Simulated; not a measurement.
wurtzite ZnO, (11-20) cell, strained to AlN (held in plane at the lattice of AlN): strain -4.55 and -5.21 % in plane, +5.69 % along the normal after relaxing.

```yaml
crystal:
  lattice:
    - [5.42176, 0.00000, 0.00000]
    - [0.00000, 5.01815, 0.00000]
    - [0.00000, 0.00000, 3.46607]
  atoms:
    - { symbol: Zn, position: [0.00565, 0.98986, 0.00000] }
    - { symbol: O, position: [0.01358, 0.38614, 0.00000] }
    - { symbol: Zn, position: [0.66102, 0.48986, 0.00000] }
    - { symbol: O, position: [0.65309, 0.88614, 0.00000] }
    - { symbol: Zn, position: [0.50565, 0.98986, 0.50000] }
    - { symbol: O, position: [0.51358, 0.38614, 0.50000] }
    - { symbol: Zn, position: [0.16102, 0.48986, 0.50000] }
    - { symbol: O, position: [0.15309, 0.88614, 0.50000] }
```

Levels used, each named beside its values: PBE (plane waves to 420 eV, PAW); r2SCAN (plane waves to 500 eV, PAW); PBE with spin-orbit coupling (plane waves to 420 eV, PAW); HSE06 (plane waves to 420 eV, PAW); HSE06 with spin-orbit coupling (plane waves to 420 eV, PAW). Geometries and values that name no level are of the first. Values not marked SOC have no spin–orbit coupling; PBE gaps are too small against experiment. Its k-point mesh 6×6×9, Fermi–Dirac width 0.01 eV. HSE06 ran on meshes of its own (4×4×6, 3×4×5); its edges and gaps are taken over the mesh and over extra points off it, mostly where PBE has its edges.

All levels ran on one geometry.

| level | mesh | gap (eV) | valence edge over the mean potential (eV) | conduction edge (eV) |
|---|---|---|---|---|
| PBE | 6×6×9 | 0.77 | 3.58 | 4.35 |
| r2SCAN | 6×6×9 | 1.21 | 3.20 | 4.41 |
| HSE06 | 4×4×6 | 2.47 | 2.30 | 4.77 |
| PBE+SOC | 6×6×9 | 0.76 | 3.58 | 4.35 |
| HSE06+SOC | 3×4×5 | 2.47 | 2.30 | 4.77 |
